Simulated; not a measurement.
# A computed series for CaS: response to strain

Start from CaS in the rock salt structure (space group Fm-3m, No. 225).

```yaml
crystal:
  lattice:
    - [0.00000, 2.85601, 2.85601]
    - [2.85601, 0.00000, 2.85601]
    - [2.85601, 2.85601, 0.00000]
  atoms:
    - { symbol: Ca, position: [0.00000, 0.00000, 0.00000] }
    - { symbol: S, position: [0.50000, 0.50000, 0.50000] }
```

Cartesian axes are those of the cell as printed.

Strains are applied to the cell and any free atomic positions relax; under biaxial strain the out-of-plane vector relaxes too.

Method: Kohn–Sham DFT with the PBE functional, run with PAW and 420 eV plane waves, no spin-orbit coupling.

| biaxial strain, plane normal [001], relaxed out of plane (%) | out-of-plane strain (%) |
|---|---|
| 0 | 0.00 |
| 0.5 | -0.20 |
| 1 | ? |
| 1.5 | -0.57 |
| 2 | -0.75 |
| 2.5 | -0.93 |
| 3 | -1.11 |

Question: Fit ε⊥ = −νε + γε² (strains in %) to the rows shown and predict the withheld row.

Answer: Least squares on the printed values gives ν = 0.39 (the biaxial Poisson response) and γ = 0.007 (largest residual 0.01 %); this predicts -0.38 %, and the run gives -0.38 %, in agreement.

No phonon test of stability was made.
